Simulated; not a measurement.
Start from Nb in the bcc (W type) structure (space group Im-3m, No. 229; a = 3.271 Å).

Computed with PBEsol (plane waves to 420 eV, PAW, without spin-orbit coupling).

Before the change:

The magnetic state comes out as not spin-polarised. The shortest interatomic distance is 2.833 Å.

Modification: Mn takes the place of Nb on all its sites, then cell and atoms are relaxed.

Predict the new magnetic state.

The magnetic state goes from not spin-polarised to ferromagnetic.

Estimate the effect on the shortest interatomic distance.

The shortest interatomic distance falls by 0.446 Å (2.833 Å → 2.387 Å).

The magnetic state is the one reached from the starting moments; the real material's order can differ, and small cells can't hold many antiferromagnetic ones. Whether these cells are dynamically stable was not tested. Spin-polarised in the final run: Mn; the other runs are not. Real Mn is antiferromagnetic at low temperature and ambient pressure, an order that this cell doesn't hold. This is not the structure that Mn has at room temperature and ambient pressure.

The program is a code for electronic structure.
